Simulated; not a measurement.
The parent structure is YN in the rock salt structure (space group Fm-3m, No. 225).

```xyz
2
Lattice="0.0000 2.4529 2.4529 2.4529 0.0000 2.4529 2.4529 2.4529 0.0000" Properties=species:S:1:pos:R:3 pbc="T T T"
Y      0.0000     0.0000     0.0000
N      2.4529     2.4529     2.4529
```

Cartesian axes are those of the cell as printed.

Level of theory: PBE (plane waves to 420 eV, PAW, without spin-orbit coupling).

Strains are applied to the cell and any free atomic positions relax.

One change was made to it. Results:

The energy increases by 1.5 meV/atom; the band gap falls by 0.066 eV to 0.15 eV; the pressure (mean of the normal stresses, compression positive) goes from zero to 1.67 GPa.

**Question.** Which of these changes matches the shifts?
A) uniaxial strain ε_zz = −0.50 %
B) uniaxial strain ε_zz = +0.50 %
C) uniaxial strain ε_zz = +1.50 %
D) uniaxial strain ε_zz = +2.50 %
E) uniaxial strain ε_zz = −1.00 %

**Answer.** E, uniaxial strain ε_zz = −1.00 %. For comparison, the pressure in the other runs: uniaxial strain ε_zz = +2.50 % gives -3.54 GPa; uniaxial strain ε_zz = +0.50 % gives -0.78 GPa; uniaxial strain ε_zz = +1.50 % gives -2.22 GPa; uniaxial strain ε_zz = −0.50 % gives 0.82 GPa.

Whether these cells are dynamically stable was not tested. A zero or small gap of YN can be the functional's error rather than a property of the material.

The program is a code for electronic structure.
